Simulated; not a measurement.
The reference is Pd in the fcc (Cu type) structure (space group Fm-3m, No. 225).

```
Pd
1.0
    0.00000     1.93787     1.93787
    1.93787     0.00000     1.93787
    1.93787     1.93787     0.00000
Pd
1
Direct
  0.00000   0.00000   0.00000
```

Cartesian axes are those of the cell as printed.

Computed with plane-wave PAW DFT at the PBEsol level (unnamed code 420 eV), spin-orbit coupling left out.

Base values:

- Pressure = 0.0 GPa
- Shortest interatomic distance = 2.741 Å
- Band gap = zero

One thing is altered: biaxial strain −0.80 %, plane normal [110], relaxed out of plane (Cartesian); in-plane vectors clamped, the third vector and the atoms free.

Question: What does the calculation give for the pressure after the change?

Answer: The pressure (mean of the normal stresses, compression positive) goes from zero to 1.4 GPa.

Question: How does this affect the energy relative to the base?

Answer: The energy rises by 1.6 meV/atom.

Question: How does this affect the shortest interatomic distance?

Answer: The shortest interatomic distance shrinks by 0.022 Å to 2.719 Å.

Question: What happens to the band gap?

Answer: The band gap remains zero.

Without a gap, meshes like the base's 21×21×21 leave anisotropic stresses uncertain by several tenths of a GPa, and small strain energies with them. Whether these cells are dynamically stable was not tested. The final runs are not spin-polarised.
